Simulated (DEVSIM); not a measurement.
Structure: abrupt CdTe n-p junction, at 400 K.

| layer (left to right) | material | thickness (μm) | Nd (cm⁻³) | Na (cm⁻³) | τn (s) | τp (s) |
|---|---|---|---|---|---|---|
| 1 | CdTe | 0.820 | 2.6e17 | - | 2.9e-8 | 2.9e-8 |
| 2 | CdTe | 53.0 | - | 1.6e17 | 2.9e-8 | 2.9e-8 |

Left contact: ohmic. Right contact: ohmic. Voltage is applied to the left contact. Recombination: SRH at mid-gap. Mobility is μmin + (μ − μmin)/(1 + (N/Nref)^α).

The device is made up for the run: typed textbook-type constants, with dimensions and the other settings drawn at random. Values at 300 K; Nc and Nv go as T^1.5, mobilities as T to minus their exponent, the gap by Varshni's rule with the affinity fixed.

| parameter | CdTe |
|---|---|
| gap (eV) | 1.5 |
| affinity (eV) | 4.28 |
| permittivity | 10.2 |
| Nc (cm⁻³) | 8e17 |
| Nv (cm⁻³) | 1.8e19 |
| μn (cm²/Vs) | 1000 |
| μp (cm²/Vs) | 80 |
| μn,min | 100 |
| μp,min | 10 |
| Nref,n | 1e17 |
| Nref,p | 1e17 |
| αn | 0.6 |
| αp | 0.6 |
| T exponent of μn | 1.7 |
| T exponent of μp | 1.5 |
| Varshni α (eV/K) | 0.00031 |
| Varshni β (K) | 108 |

Model (solved in DEVSIM): 1D drift-diffusion, Boltzmann statistics, complete ionisation; no tunnelling, impact ionisation, image-force lowering or self-heating.

The minority lifetime in layer 1 was swept, all else fixed.

```csv
minority lifetime in layer 1 (s),dark forward voltage at 100 A/cm² (V),dark forward voltage at 1 A/cm² (V)
8.7e-10,1.760,0.988
2.9e-9,1.756,0.997
8.7e-9,1.754,1.001
2.9e-8,1.753,1.004
8.7e-8,1.752,1.004
2.9e-7,1.752,1.005
8.7e-7,1.752,1.005
```

From the first row to the last the dark forward voltage at 100 A/cm² goes from 1.760 to 1.752. From the first row to the last the dark forward voltage at 1 A/cm² goes from 0.988 to 1.005.
